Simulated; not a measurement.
Consider Ru in the hcp (Mg type) structure (space group P6_3/mmc, No. 194; a = 2.722 Å, c = 4.294 Å; relaxed with 0.1 eV smearing). Axes: x lies along a and z along c of the hexagonal cell.

Computed with PBE, without spin-orbit coupling.

Base values:

The shortest interatomic distance comes out as 2.661 Å and the pressure is 0.0 GPa. The band gap is zero.

It is then changed as follows: uniaxial strain ε_xx = −0.50 %, all other strain components held at zero; the atoms relax in the strained cell.

How does this affect the energy relative to the base?

The energy rises by 0.6 meV/atom.

How does this affect the shortest interatomic distance?

The shortest interatomic distance shrinks by 0.003 Å to 2.658 Å.

What does the calculation give for the pressure after the change?

The pressure (mean of the normal stresses, compression positive) goes from zero to 1.6 GPa.

What does the calculation give for the band gap after the change?

The band gap remains zero.

No phonon test of stability was made. The final runs are not spin-polarised.
